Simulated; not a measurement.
Unnamed-code run on ZnCo (P3m1, 2 atoms in the cell): self-consistent single point.

Level of theory: PBEsol, default PAW files made with PBE (plane waves; the unnamed code).

```xyz
2
Lattice="2.6203 0.0000 0.0000 -1.3101 2.2692 0.0000 0.0000 0.0000 4.1925" Properties=species:S:1:pos:R:3 pbc="T T T"
Zn     1.3101     0.7564     0.0500
Co     0.0000     0.0000     2.0963
```
Moments meant for the start (each program seeds them in its own way; μB, in the order of the atoms Zn Co): 0.0 3.0.

Reference input (self-consistent single point, DFT, PBEsol, plane waves, default PAW files made with PBE): basis.ecutwfc = 420 eV; kpoints.mp_grid.grid = 14 14 8; hamiltonian.xc = pbesol; hamiltonian.pseudopotentials = {kind: paw} (the program's default PAW files); magnetization.spin_polarized = true; scf.occupations.method = gaussian; scf.occupations.width = 0.1 eV. This run's input differs from it in these lines:

Unnamed-code input:
```diff
@@ -12,3 +12,3 @@
 kpoints:
-  mp_grid: { grid: [14, 14, 8] }
+  mp_grid: { grid: [23, 23, 13] }
 hamiltonian:
@@ -19,3 +19,3 @@
 scf:
-  occupations: { method: gaussian, width: 0.1 }
+  occupations: { method: fermi_dirac, width: 0.02 }
 output:
```

Output, abridged:

```
SCF iter   1: F=—  HF=-8373.754490 eV  |F-HF|=—  |Δ(HF+E_count)|=         —  Δρ=1.19e-1 (↑1.19e-1 ↓9.52e-2)  dr2=2.21e0  dr2_m=2.19e0  M=1.643 μB ∫|m|=1.799 μB  β_m=0.30  ethr=3.10e-3  ⟨swp⟩=5.4  Hψ=111044  notcnv=0
Mixer restart at iter 1: flushing history
all-band conjugate gradients solve this SCF's bands
preconditioner: auto → none
   [... lines left out ...]
SCF iter  12: F=—  HF=-8373.773061 eV  |F-HF|=—  |Δ(HF+E_count)|=   5.56e-8  Δρ=6.38e-6 (↑5.64e-6 ↓6.38e-6)  dr2=1.99e-8  dr2_m=2.87e-10  M=1.394 μB ∫|m|=1.605 μB  β_m=0.69  ethr=6.85e-10  ⟨swp⟩=2.0  Hψ=39817  notcnv=0  defer=998
SCF iter  13: F=-8373.773061 eV  HF=-8373.773061 eV  |F-HF|=4.00e-9  |Δ(HF+E_count)|=   4.37e-9  Δρ=3.42e-6 (↑2.44e-6 ↓3.42e-6)  dr2=4.69e-9  dr2_m=1.18e-10  M=1.394 μB ∫|m|=1.605 μB  ethr=6.87e-11  ⟨swp⟩=6.1  Hψ=104151  notcnv=0
SCF 1 converged in 13 iterations: F = -8373.773061 eV  dr2 = 4.69e-9
Magnetization: 1.3942 μB (15.1971 up, 13.8029 down)
Absolute magnetization: 1.6055 μB (∫|ρ↑−ρ↓|, with the PAW one-centre terms)
Spin contamination: 0.0453 ħ² per cell (⟨S²⟩ above its minimum at these occupations)
Per-site moments (μB) at R_I (Å): [(-0.024969034252613934, 1.0497129941319023), (1.4903166601448228, 1.0497129941319023)]
Free energy (F): -8373.773061 eV
Internal energy: -8373.769740 eV  (E = F + TS)
E sigma→0 (E₀):  -8373.771400 eV
Entropy (-TS):   -0.003321 eV (-1.660 meV/atom)
Fermi energy:    14.572137 eV
--- Forces (eV/Å), atoms counted from 1 ---
  atom   1  Zn     0.00000000     0.00000000    -0.34723548
  atom   2  Co    -0.00000000    -0.00000000     0.34724054
--- Stress (GPa, compression-positive) ---
       -9.855531      -0.000000       0.000000
        0.000000      -9.855531       0.000000
        0.000000       0.000000      -8.856399
  P = ⅓ Tr σ = -9.5225 GPa (-95.225 kbar)
  The stress holds the Pulay correction. Without it, at fixed plane waves, as pw.x and ABINIT print it: P = -9.6667 GPa
```

The run converged in 13 iterations. Against the reference run the free energy goes up by 2.8 meV/atom, the pressure goes from -9.73 to -9.52 GPa, the largest force hardly changes (0.344 to 0.347 eV/Å) and the size of the net moment moves little (0.68 to 0.70 μB/atom).

The starting cell comes from a database of computed structures (which also holds hypothetical and non-ambient phases and stackings), without a prior relaxation at this level. Its lattice was rescaled by up to half a per cent. One atom was moved a little off its site on purpose. With one magnetic atom in the cell only a parallel order is possible. With a pressure of about -10 GPa the cell is away from its equilibrium volume at this level. The unnamed code's pressure includes its estimate of the finite-basis (Pulay) stress.

Cost on one core of a shared machine: roughly 2 min.
